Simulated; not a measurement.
**Band gap of CaScHO2 (model structure, started from the SrVO2H type, P4/mmm, No. 123, 5 atoms in the cell) at several levels of theory**

No measured value is used here.

```tsv
level (code)	value (eV)	cell (Å³/atom)
LDA	1.84 (indirect)	11.71
PBE	2.23 (indirect)	12.53
PBEsol	2.03 (indirect)	12.11
r²SCAN	[?]	12.11
dielectric-dependent PBEsol hybrid	3.74 (indirect)	12.11
```

What belongs in the gaps?


- r²SCAN, value (eV): 2.70 (indirect)

Computed values are for a static lattice.  The dielectric-dependent PBEsol hybrid took an exact-exchange fraction of 0.205 (1/ε∞ as computed). Values are at the PBEsol cell; LDA at the level's own equilibrium cell; PBE at the level's own equilibrium cell. Cutoffs and k meshes differ between the levels. The program's density-functional and Hartree–Fock values are scalar-relativistic unless marked +SOC, with PAW data made under PBE.

A model structure was made by putting elements into a prototype or built by hand; it is no filed structure, need not be a known phase, and can be a saddle point held by its symmetry.
